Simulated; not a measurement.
## A self-consistent single point of LaBi3 (Pm-3m, 4 atoms in the cell) with the unnamed code

Method of the run: LDA (PW92), PAW files made with PBE (plane waves; the unnamed code).

Input as run:

Unnamed-code input:
```yaml
# LaBi3
crystal:
  lattice:
    - [4.98620000, 0.00000000, 0.00000000]
    - [0.00000000, 4.98620000, 0.00000000]
    - [0.00000000, 0.00000000, 4.98620000]
  atoms:
    - { symbol: La, position: [0.00000000, 0.00000000, 0.00000000] }
    - { symbol: Bi, position: [0.50000000, 0.00000000, 0.50000000] }
    - { symbol: Bi, position: [0.00000000, 0.50000000, 0.50000000] }
    - { symbol: Bi, position: [0.50000000, 0.50000000, 0.00000000] }
basis:
  ecutwfc: 420.0
kpoints:
  mp_grid:
    grid: [5, 5, 5]
hamiltonian:
  xc: lda
  pseudopotentials:
    paw: { folder: ./paw }
    kind: paw
scf:
  occupations:
    method: fermi_dirac
    width: 0.05
output:
  forces: true
  eigenvalues: true
  stress: true
```

Output, abridged:

```
Pseudopotentials: kind: paw
Pseudopotential: La, paw, valence charge 11
Pseudopotential: Bi, paw, valence charge 15
Crystal: 4 atoms, lattice volume = 123.968 Å³
Basis set: ecut = 420 eV, 2469 PW (Γ)
Bands: 34, of which v1, the nominal top of the filled ones, is band 28 counted from 1 (27 counted from 0)
Symmetry: 48 space group operations
Space group: Pm-3m (ITA 221), of the structure as read, at distance tolerance 5.0e-5 Å
k-points: 10 of 125
PAW frozen core: La, regenerated for the run's functional, and the local potential with it
PAW frozen core: Bi, regenerated for the run's functional, and the local potential with it
Initial density: superposition of atomic densities (chi_scale 0.1, normalization cell, long waves kept (reshape's long-wave potential 0.00 eV rms))
Initial wavefunctions: pseudopotential atomic-orbital guess
Eigensolver: davidson
Functional: x = slater, c = lda
SCF iter   1: F=—  HF=-42346.084024 eV  |F-HF|=—  |Δ(HF+E_count)|=         —  Δρ=1.67e-1  dr2=6.87e1  ethr=3.10e-3  ⟨swp⟩=6.2  Hψ=3169  notcnv=0
all-band conjugate gradients solve this SCF's bands
automatic band count: the SCF goes on with 40 bands, as 34 were too few: the levels above may hold too much charge
preconditioner: auto → Kerker (q_TF=auto, 2.390 Å⁻¹)
SCF iter   2: F=—  HF=-42343.872980 eV  |F-HF|=—  |Δ(HF+E_count)|=    2.21e0  Δρ=9.36e-2  dr2=2.33e1  ethr=3.10e-3  ⟨swp⟩=2.7  Hψ=558  notcnv=0  defer=5
preconditioner: auto → Resta (q_TF=auto, 2.390 Å⁻¹)
SCF iter   3: F=—  HF=-42342.473271 eV  |F-HF|=—  |Δ(HF+E_count)|=    1.40e0  Δρ=3.05e-2  dr2=1.47e0  ethr=3.10e-3  ⟨swp⟩=3.5  Hψ=747  notcnv=0  defer=4
SCF iter   4: F=—  HF=-42342.386961 eV  |F-HF|=—  |Δ(HF+E_count)|=   8.63e-2  Δρ=2.12e-2  dr2=7.18e-1  ethr=2.62e-3  ⟨swp⟩=2.1  Hψ=567  notcnv=0  defer=3
SCF iter   5: F=—  HF=-42342.276014 eV  |F-HF|=—  |Δ(HF+E_count)|=   1.11e-1  Δρ=6.20e-3  dr2=7.28e-2  ethr=1.28e-3  ⟨swp⟩=2.6  Hψ=534  notcnv=0  defer=3
SCF iter   6: F=—  HF=-42342.264558 eV  |F-HF|=—  |Δ(HF+E_count)|=   1.15e-2  Δρ=4.02e-3  dr2=2.83e-2  ethr=1.30e-4  ⟨swp⟩=2.1  Hψ=506  notcnv=0  defer=4
SCF iter   7: F=—  HF=-42342.257215 eV  |F-HF|=—  |Δ(HF+E_count)|=   7.34e-3  Δρ=5.86e-4  dr2=5.32e-4  ethr=5.06e-5  ⟨swp⟩=2.8  Hψ=822  notcnv=0  defer=4
SCF iter   8: F=—  HF=-42342.257110 eV  |F-HF|=—  |Δ(HF+E_count)|=   1.05e-4  Δρ=3.35e-4  dr2=1.72e-4  ethr=9.50e-7  ⟨swp⟩=2.0  Hψ=567  notcnv=0  defer=4
SCF iter   9: F=—  HF=-42342.257057 eV  |F-HF|=—  |Δ(HF+E_count)|=   5.31e-5  Δρ=9.68e-6  dr2=1.14e-7  ethr=3.07e-7  ⟨swp⟩=2.2  Hψ=809  notcnv=0  defer=4
SCF iter  10: F=—  HF=-42342.257071 eV  |F-HF|=—  |Δ(HF+E_count)|=   1.48e-5  Δρ=4.89e-6  dr2=4.81e-8  ethr=1.79e-10  ⟨swp⟩=8.5  Hψ=1946  notcnv=0
SCF iter  11: F=-42342.257071 eV  HF=-42342.257071 eV  |F-HF|=1.60e-10  |Δ(HF+E_count)|=   1.27e-8  Δρ=3.09e-7  dr2=2.33e-10  ethr=8.59e-11  ⟨swp⟩=2.2  Hψ=1291  notcnv=0
SCF 1 converged in 11 iterations: F = -42342.257071 eV  dr2 = 2.33e-10
SCF converged after 11 iterations
Free energy (F): -42342.257071 eV
Harris-Foulkes:  -42342.257071 eV  (|F-HF|=1.60e-10)
Internal energy: -42342.228784 eV  (E = F + TS)
E sigma→0 (E₀):  -42342.242928 eV
Entropy (-TS):   -0.028287 eV (-7.072 meV/atom)
Fermi energy:    12.032853 eV
--- Per-component energies (eV) ---
  E_band       = -263.888449
  E_kinetic    = 951.932779
  E_local      = -3961.630627  (includes V_loc(G=0)·N_el)
  E_nonlocal   = 1330.196080
  E_hartree    = 1464.559919
  E_xc         = -594.561001
  E_vxc        = -540.262265  (∫ρ·V_xc dr)
  E_paw        = -36303.640761  (= ΣΔE_a)
  E_vpaw       = -973.245260  (= ΣTr[D̂ρ^β])
  E_aug_tail   = 0.000611  (compensation charges beyond the density's cutoff)
  E_ewald      = -5229.393148
  E_core_change = 0.307363  (= ΣΔE_core)
  E_smearing   = -0.028287  (= −TS)
  E_closure    = -0.000000  (closes the sum)
  Σ components = -42342.257071   (vs F -42342.257071, Δ=0.00e0)
--- Forces (eV/Å), atoms counted from 1 ---
  atom   1  La    -0.00000000     0.00000000     0.00000000
   [... zero for the other atoms too ...]
  max |Σ_I F_I| component: 4.30e-29 eV/Å
--- Stress (GPa, compression-positive) ---
       -3.065500       0.000000      -0.000000
        0.000000      -3.065500       0.000000
        0.000000       0.000000      -3.065500
  P = ⅓ Tr σ = -3.0655 GPa (-30.655 kbar)
  The stress holds the Pulay correction. Without it, at fixed plane waves, as pw.x and ABINIT print it: P = -3.0775 GPa
--- Band table (eV; the first three rows and the last of 10) ---
  k-point 0: bands = ["-21.1009", "-10.6799", "-10.6799", "-10.6799", "-10.6788", "-10.5598", "-10.5598", "-10.5476", "-10.5476", "-10.5296", "-10.5296", "-10.5296", "-10.4630", "-10.4630", "-10.4630", "-10.4304", "-4.7920", "-4.7920", "-4.7920", [...]
  k-point 1: bands = ["-21.0999", "-10.6779", "-10.6692", "-10.6606", "-10.6606", "-10.5669", "-10.5561", "-10.5495", "-10.5404", "-10.5319", "-10.5319", "-10.5316", "-10.4838", "-10.4838", "-10.4630", "-10.4401", "-4.8435", "-4.7811", "-4.7811", [...]
  k-point 2: bands = ["-21.0984", "-10.6745", "-10.6478", "-10.6095", "-10.6095", "-10.5874", "-10.5539", "-10.5494", "-10.5473", "-10.5473", "-10.5350", "-10.5256", "-10.5256", "-10.5180", "-10.4630", "-10.4625", "-4.9219", "-4.7633", "-4.7633", [...]
  k-point 9: bands = ["-21.0955", "-10.6403", "-10.6276", "-10.6276", "-10.5991", "-10.5991", "-10.5856", "-10.5792", "-10.5671", "-10.5537", "-10.5537", "-10.5133", "-10.5133", "-10.4630", "-10.4630", "-10.4500", "-4.8483", "-4.8445", "-4.8445", [...]
```

The run converged in 11 iterations.

The starting cell comes from a database of computed structures (which also holds hypothetical and non-ambient phases and stackings), without a prior relaxation at this level. Its lattice was rescaled by a random factor within 2.5 % of one. Spin-orbit coupling is off. With a pressure of about -3 GPa the cell is away from its equilibrium volume at this level. The unnamed code's pressure includes its estimate of the finite-basis (Pulay) stress.
